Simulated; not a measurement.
This concerns the energy to part AlCl3 (C2/m) into free Al2Cl6 molecules, per molecule. Reaction: 2 AlCl3 (C2/m) → Al2Cl6 (gas).

AlCl3 (C2/m), 8 atoms in the cell, k-point mesh 8×8×6 on the run's own vectors.
```xyz
8
Lattice="2.9708 -5.1425 -0.0044 2.9708 5.1425 -0.0044 -1.9210 0.0000 5.8878" Properties=species:S:1:pos:R:3 pbc="T T T"
Al     2.9708    -3.4293    -0.0044
Al     2.9708     3.4293    -0.0044
Cl     3.1765     0.0000     4.5406
Cl     0.8441     0.0000     1.3383
Cl     4.0322     1.8342     1.3222
Cl    -0.0116    -1.8342     4.5567
Cl    -0.0116     1.8342     4.5567
Cl     4.0322    -1.8342     1.3222
```

An isolated Al2Cl6 molecule (singlet) in a box of 16 × 14 × 16 Å.
```xyz
8

Al     1.5900     0.0000     0.0000
Al    -1.5900     0.0000     0.0000
Cl     0.0000     1.6349     0.0000
Cl     0.0000    -1.6349     0.0000
Cl     2.6028     0.0000     1.8234
Cl     2.6028     0.0000    -1.8234
Cl    -2.6028     0.0000     1.8234
Cl    -2.6028     0.0000    -1.8234
```

All numbers come from an electronic-structure code, plane waves with PAW, the program's default PAW set, cutoff 420 eV. The structures are at rest with PBE+D3(BJ); other levels are single points on them. HSE06 runs on coarser k-point meshes, mended by the PBE difference between the two meshes. Neutral cells; Fermi-Dirac smearing of at most 0.05 eV in the solids, energies taken to zero width. The lattices are those relaxed with PBE+D3(BJ), so at other levels the solids can be strained, which adds to the spread. The PBE and HSE06 runs included a D3(BJ) dispersion term, which is taken off wherever the name lacks it; LDA, PBEsol and RPBE were run without one. Static lattices, no vibrational contributions. The structures are the rest points that the relaxations reached, not proven lowest.

Levels: PBE, PBE+D3(BJ), LDA, PBEsol, RPBE, HSE06.

Question: At which levels does the right-hand side lie lower?

Answer: uphill: PBE (0.14), PBE+D3(BJ) (1.38), LDA (1.74), PBEsol (0.86), HSE06 (0.24); downhill: RPBE (-0.72) (values in eV; within 0.05 eV of zero counts as too close to call). The levels span 2.46 eV, from RPBE (-0.72) to LDA (1.74). They disagree on the sign.
